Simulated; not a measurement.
Here is the system:

End structure of the unreconstructed (0001) surface of MoP (top plane Mo):

```yaml
crystal:
  lattice:
    - [6.48454, 0.00000, 0.00000]
    - [-3.24227, 5.61578, 0.00000]
    - [0.00000, 0.00000, 29.00000]
  atoms:
    - { symbol: Mo, position: [0.00000, 0.00000, 0.33802] }
    - { symbol: Mo, position: [0.00000, 0.50000, 0.33802] }
    - { symbol: Mo, position: [0.50000, 0.00000, 0.33802] }
    - { symbol: Mo, position: [0.50000, 0.50000, 0.33802] }
    - { symbol: P, position: [0.33333, 0.16667, 0.38691] }
    - { symbol: P, position: [0.33333, 0.66667, 0.38691] }
    - { symbol: P, position: [0.83333, 0.16667, 0.38691] }
    - { symbol: P, position: [0.83333, 0.66667, 0.38691] }
    - { symbol: Mo, position: [0.00000, 0.00000, 0.44476] }
    - { symbol: Mo, position: [0.00000, 0.50000, 0.44476] }
    - { symbol: Mo, position: [0.50000, 0.00000, 0.44476] }
    - { symbol: Mo, position: [0.50000, 0.50000, 0.44476] }
    - { symbol: P, position: [0.33333, 0.16667, 0.50000] }
    - { symbol: P, position: [0.33333, 0.66667, 0.50000] }
    - { symbol: P, position: [0.83333, 0.16667, 0.50000] }
    - { symbol: P, position: [0.83333, 0.66667, 0.50000] }
    - { symbol: Mo, position: [0.00000, 0.00000, 0.55524] }
    - { symbol: Mo, position: [0.00000, 0.50000, 0.55524] }
    - { symbol: Mo, position: [0.50000, 0.00000, 0.55524] }
    - { symbol: Mo, position: [0.50000, 0.50000, 0.55524] }
    - { symbol: P, position: [0.33333, 0.16667, 0.61309] }
    - { symbol: P, position: [0.33333, 0.66667, 0.61309] }
    - { symbol: P, position: [0.83333, 0.16667, 0.61309] }
    - { symbol: P, position: [0.83333, 0.66667, 0.61309] }
    - { symbol: Mo, position: [0.00000, 0.00000, 0.66198] }
    - { symbol: Mo, position: [0.00000, 0.50000, 0.66198] }
    - { symbol: Mo, position: [0.50000, 0.00000, 0.66198] }
    - { symbol: Mo, position: [0.50000, 0.50000, 0.66198] }
```

Slab: 28 atoms, 9.4 Å thick at the start (thin: gaps and levels are the slab's own); k 5x5x1, smearing 0.1 eV, dipole-corrected; 12 atoms held, the rest relaxed; start symmetry kept, larger cells not searched; no spin, no spin-orbit, no U.

Task: Give the work function of the top face at the level PBE.

Result: 4.13 eV
